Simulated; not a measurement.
For InSe (P-6m2, No. 187; layered), PBE (plane waves, PAW) gives:

equilibrium lattice constant a: 4.087 Å
c axis length: 18.601 Å

Question: What does r²SCAN+rVV10 (PAW) give for the same quantities?

Answer: 
- lattice constant a: 4.019 Å (decreases by 1.7 %)
- lattice parameter c: 16.840 Å (drops by 9.5 %)

Changes are worked out from the printed values. PBE lacks the long-range dispersion that helps bind the layers along c; rVV10 adds it.

Unless a cell is named, each level is at its own relaxed cell (PBE 33.63, r²SCAN+rVV10 29.44 Å³/atom).

Caveats: the relaxation could not lower the start's symmetry, so the cell can be a saddle point above a distorted one (PBE, r²SCAN+rVV10). The program's density-functional and Hartree–Fock values are scalar-relativistic unless marked +SOC, with PAW data made under PBE.
